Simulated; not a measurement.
```
AlAs
1.0
    0.00000     2.81439     2.81439
    2.81439     0.00000     2.81439
    2.81439     2.81439     0.00000
As Al
1 1
Direct
  0.25000   0.25000   0.25000
  0.00000   0.00000   0.00000
```

Dynamical quadrupoles are not included, which affects long acoustic waves in this non-centrosymmetric crystal.

**Question.** By how much do the lattice constants and the volume change from 300 K to 475 K (quasi-harmonic approximation, DFT at the LDA level), and how far does the bulk modulus soften?

**Answer.** a by 0.08 %, the volume by 0.24 %; B_T goes from 72.7 to 71.2 GPa. The crystal is held in this phase throughout; melting and phase transitions are not modelled.
